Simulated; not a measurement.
Band structure of TiAl (P1, 2 atoms in the cell).

```yaml
crystal:
  lattice:
    - [2.83000, 0.00000, 0.00000]
    - [0.00000, 2.83000, 0.00000]
    - [0.00000, 0.00000, 4.07000]
  atoms:
    - { symbol: Ti, position: [0.00372, 0.98463, 0.01185] }
    - { symbol: Al, position: [0.49628, 0.51537, 0.48815] }
```

Method of the run: PBE, PAW files (plane waves).

Settings: kpoints.mp_grid.grid = 8 8 6; hamiltonian.xc = pbe; hamiltonian.pseudopotentials = {kind: paw} (an earlier, softer set of the program's PAW files); scf.occupations.method = fermi_dirac; scf.occupations.width = 0.136 eV; kpoints.band_path.npoints = 8.

The starting cell has typed, rounded lattice constants, without a prior relaxation at this level. Its atoms were displaced at random from the sites of space group no. 123. Spin polarisation is off.

Levels in eV from the Fermi level, bands 5 to 11:
```
point      5      6      7      8      9     10    11
-----  -----  -----  -----  -----  -----  -----  ----
Γ      -9.00  -1.88  -0.86  -0.31   2.14   2.15  3.26
X      -4.62  -4.45  -1.66  -0.27   1.70   2.49  4.30
M      -3.21  -0.68  -0.60  -0.33  -0.08  -0.04  4.15
Z      -7.53  -5.25  -0.69   0.65   1.78   1.79  3.27
R      -4.90  -2.92  -1.28  -1.09   1.39   1.76  2.27
A      -2.53  -2.26  -2.25   1.73   2.09   2.74  4.11
```

Bands cross the Fermi level along this path, so the cell is metallic at this level.

Keys are those of the program.
